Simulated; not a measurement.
Response to strain in Rh

Take Rh in the fcc (Cu type) structure (space group Fm-3m, No. 225; relaxed with 0.1 eV smearing) as the base.

```yaml
crystal:
  lattice:
    - [0.00000, 1.91600, 1.91600]
    - [1.91600, 0.00000, 1.91600]
    - [1.91600, 1.91600, 0.00000]
  atoms:
    - { symbol: Rh, position: [0.00000, 0.00000, 0.00000] }
```

Cartesian axes are those of the cell as printed.

Strains are applied to the cell and any free atomic positions relax; under biaxial strain the out-of-plane vector relaxes too.

Level of theory: PBE, no SOC.

| biaxial strain, plane normal [111], relaxed out of plane (%) | out-of-plane strain (%) |
|---|---|
| 0 | 0.00 |
| 0.42 | -0.22 |
| 0.83 | -0.44 |
| 1.25 | -0.66 |
| 1.67 | ? |
| 2.08 | -1.10 |
| 2.5 | -1.31 |

Problem. Fit ε⊥ = −νε + γε² (strains in %) to the rows shown and predict the withheld row.

Solution. Least squares on the printed values gives ν = 0.53 (the biaxial Poisson response) and γ = 0.003 (largest residual 0.00 %); this predicts -0.88 %, and the run gives -0.88 %, in agreement.

Stability against distortions was not tested. All final runs are without spin polarisation. Rh lies near a magnetic instability that expansion can trigger; it was not tested.
